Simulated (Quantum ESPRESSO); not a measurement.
A working Quantum ESPRESSO input for Mg14ZrCu (Amm2, 16 atoms in the cell) (DFT, LDA (PZ), plane waves, GBRV 1.5 ultrasoft (LDA) pseudopotentials):

```fortran
&CONTROL
    calculation = 'scf'
    outdir = './tmp/'
    pseudo_dir = './'
    verbosity = 'high'
    tprnfor = .true.
    tstress = .true.
/
&SYSTEM
    ibrav = 0
    nat = 16
    ntyp = 3
    ecutwfc = 50
    ecutrho = 400
    occupations = 'smearing'
    smearing = 'marzari-vanderbilt'
    degauss = 0.0147
/
&ELECTRONS
    conv_thr = 1e-10
/
ATOMIC_SPECIES
Mg    24.3050  mg_lda_v1.4.uspp.F.UPF
Zr    91.2240  zr_lda_v1.uspp.F.UPF
Cu    63.5460  cu_lda_v1.2.uspp.F.UPF
ATOMIC_POSITIONS {angstrom}
Mg    0.00000000    0.00000000    1.82306425
Mg    0.00000000    0.00000000    7.41004611
Mg    5.02552000   -1.47895147    4.76890317
Mg    5.02552000    1.47895147    4.76890317
Mg    0.00000000   -1.59034425    4.63133438
Mg    0.00000000    1.59034425    4.63133438
Mg    2.58894688   -1.55337983    6.49151331
Mg    7.46209312    1.55337983    6.49151331
Mg    7.46209312   -1.55337983    6.49151331
Mg    2.58894688    1.55337983    6.49151331
Mg    2.47657626    0.00000000    3.67013081
Mg    7.57446374    0.00000000    3.67013081
Mg    2.73549105    0.00000000    9.15632520
Mg    7.31554895    0.00000000    9.15632520
Zr    5.02552000    0.00000000    1.97485663
Cu    5.02552000    0.00000000    7.26981040
K_POINTS {automatic}
2 4 4  0 0 0
CELL_PARAMETERS {angstrom}
  10.05104000     0.00000000     0.00000000
   0.00000000     3.12199500     5.55609000
   0.00000000    -3.12199500     5.55609000
```

The run converged in 19 iterations: free energy E − TS -30662.5575 eV; Fermi level (on the code's own zero) 6.19 eV; pressure -2.80 GPa; largest force (vector length) 0.107 eV/Å. Each of these slips is then made, one at a time:

(1)
```diff
-    ecutwfc = 50
-    ecutrho = 400
+    ecutwfc = 10
+    ecutrho = 80
```

(2) The line moves from `&ELECTRONS` to `&SYSTEM`:
```diff
+    conv_thr = 1e-10
-    conv_thr = 1e-10
```

Task: Predict the outcome of each change.

Result: 
(1) A basis or grid far too coarse for these potentials. The run converged in 20 iterations without an error; against the sound input the free energy goes up by 219 eV/atom, the pressure goes from -2.80 to -2897 GPa and the largest force goes from 0.107 to 5.720 eV/Å.

(2) A keyword in the wrong namelist. The program stopped before any SCF iteration.
```
Error in routine  read_namelists (1):
bad line in namelist &system: "    conv_thr = 1e-10" (error could be in the previous line)
```

The starting cell comes from a database of computed structures (which also holds hypothetical and non-ambient phases and stackings), without a prior relaxation at this level. Spin polarisation is off.

Left out of this page: 1 run of the series stopped by limits of time or memory; 2 runs of the series outside the window shown, repeating another row's setting, or not comparable.
